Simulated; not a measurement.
# SrTiO3: uniaxial stress, 8 GPa compression along x

The parent structure is SrTiO3 in the cubic perovskite structure (space group Pm-3m, No. 221; a = 3.9365 Å). Axes: x, y, z lie along the cube axes.

The change: uniaxial stress, 8 GPa compression along x; all other stress components relax to zero.

Calculations: PBE/PAW, spin-orbit coupling left out, earlier PAW set. k-mesh 8×8×8 (Γ-centred); smearing 0.05 eV (Fermi–Dirac).

```json
[
 {"quantity": "volume per atom", "base": "12.20 Å³", "changed": "12.04 Å³", "shift": "-0.16 Å³"},
 {"quantity": "space group", "base": "Pm-3m (No. 221)", "changed": "P4/mmm (No. 123)", "shift": "–"},
 {"quantity": "shortest interatomic distance", "base": "1.968 Å", "changed": "1.917 Å", "shift": "-0.051 Å"},
 {"quantity": "energy relative to the base (free energy F)", "base": "0 meV/atom", "changed": "+7.7 meV/atom", "shift": "+7.7 meV/atom"},
 {"quantity": "band gap", "base": "1.85 eV", "changed": "1.82 eV", "shift": "-0.03 eV"},
 {"quantity": "gap character", "base": "–", "changed": "indirect, A → Γ", "shift": "–"},
 {"quantity": "smallest direct gap", "base": "2.20 eV", "changed": "2.16 eV", "shift": "-0.04 eV"},
 {"quantity": "strain response (xx, yy, zz)", "base": "–", "changed": "(−2.61, +0.66, +0.66) %", "shift": "–"},
 {"quantity": "secant Young's modulus along x", "base": "–", "changed": "310 GPa", "shift": "–"},
 {"quantity": "mean lateral Poisson ratio", "base": "–", "changed": "0.25", "shift": "–"}
]
```

Beyond what the load breaks, stability against distortions was not tested. The final runs are not spin-polarised. Many cubic perovskites are stable only at high temperature; tilts and polar distortions were not tested. Labels are those of the standard path for the cell's own space group.
